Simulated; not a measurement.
The reference is Mg2Sn (space group Fm-3m, No. 225; a = 6.8161 Å).

(Cell as relaxed with PBE.)

Levels (PAW): PBE (420 eV, spin-orbit coupling left out); r2SCAN (500 eV, spin-orbit coupling left out).

Each level relaxes its own structure.

```
base                      PBE    r2SCAN
-------------------  --------  --------
volume per atom      26.39 Å³  25.76 Å³
lattice parameter a   6.816 Å   6.762 Å
band gap                 zero   0.20 eV
```

Modification: a hydrostatic pressure of 9 GPa.

```json
[
 {"quantity": "lattice parameter a", "PBE": "6.466 Å", "r2SCAN": "6.442 Å"},
 {"quantity": "band gap", "PBE": "zero", "r2SCAN": "0.26 eV"}
]
```

PBE's lattice parameter a lies 0.024 Å above r2SCAN's (0.4 %); they disagree on the band gap. Neither level is exact; r2SCAN is the comparison here, not a measurement.

Load acts through the strain it causes; cell and atoms are relaxed under it. Stability against distortions was not tested. Competing high-pressure phases were not computed.
